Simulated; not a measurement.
Take Ge in the diamond structure (space group Fd-3m, No. 227; a = 5.676 Å) as the base. Axes: x, y, z lie along the cube axes.

One thing is altered: biaxial strain −0.55 %, plane normal [111], relaxed out of plane (Cartesian); in-plane vectors clamped, the third vector and the atoms free.

Levels (PAW, earlier PAW set): PBEsol (420 eV, no spin-orbit coupling); r2SCAN (500 eV, scalar-relativistic without spin-orbit coupling); PBEsol+SOC (420 eV, spin-orbit coupling included).

One geometry, relaxed with PBEsol, under each level:

```tsv
level	band gap	pressure
PBEsol	zero	0.6 GPa
r2SCAN	0.41 eV	0.6 GPa
PBEsol+SOC	(withheld)	0.6 GPa
```

Give the withheld PBEsol+SOC results.


- PBEsol+SOC, band gap: zero

Single points use the geometry relaxed with PBEsol. Their cutoffs differ, which shifts pressures a little. Differences between runs with and without spin-orbit coupling are approximate. Whether these cells are dynamically stable was not tested. Gaps under 0.05 eV, about the width of the smearing, are given as zero. The zero or small gap of Ge can change with the level of theory.
